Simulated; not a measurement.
Chalcopyrite LiInTe2 was calculated with PBE-D3(BJ) (plane waves, PAW).

Numerical settings: plane-wave cutoff 520 eV, 8×8×8 k mesh, Fermi–Dirac smearing 0.01 eV, scalar-relativistic PAW data made under PBE.

Results at a series of volumes:

```tsv
V (Å³/atom)	E − E_lowest (meV/atom)	P (GPa)
30.702	4.80	1.251
31.342	1.16	0.591
31.982	0.00	0.000
32.621	1.08	-0.533
33.261	4.14	-1.000
```

Q: Estimate the bulk modulus and its pressure derivative from these points.

A: V0 = 31.981 Å³/atom, B0 = 27.9 GPa, B′ = 4.6 (fit to the energies at full precision).

Shape and atoms are relaxed at each volume.

Note: the bulk modulus comes from volumes at which shape and atoms were relaxed.

Spin–orbit coupling is not included.
